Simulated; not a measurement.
Take BaHfO₃ in the cubic perovskite structure (space group Pm-3m, No. 221; a = 4.1575 Å) as the base.

One thing is altered: every Hf is replaced by Ti; the structure is relaxed again.

Levels (PAW): PBEsol (420 eV, no spin-orbit coupling); PBEsol+SOC (420 eV, spin-orbit coupling included).

The geometry is relaxed with PBEsol.

| Quantity | Result |
|---|---|
| PBEsol band gap | 1.82 eV |

How does going to PBEsol+SOC change the hole mass, electron mass and band gap?

The hole mass (degenerate bands, along [100]) is 0.78, 2.2 mₑ (at R); the electron mass (degenerate bands, along [100]) is 0.39, 1.1 mₑ (at Γ); the band gap falls by 0.02 eV to 1.80 eV.

Single points use the geometry relaxed with PBEsol. The spin-orbit shifts are approximate. Masses are band curvatures over ±0.01 Å⁻¹ around the edge. No phonon test of stability was made. The base started in P4mm and relaxed to Pm-3m at this level. The runs without spin-orbit coupling are not spin-polarised. This is not the structure that BaTiO3 has at room temperature and ambient pressure.
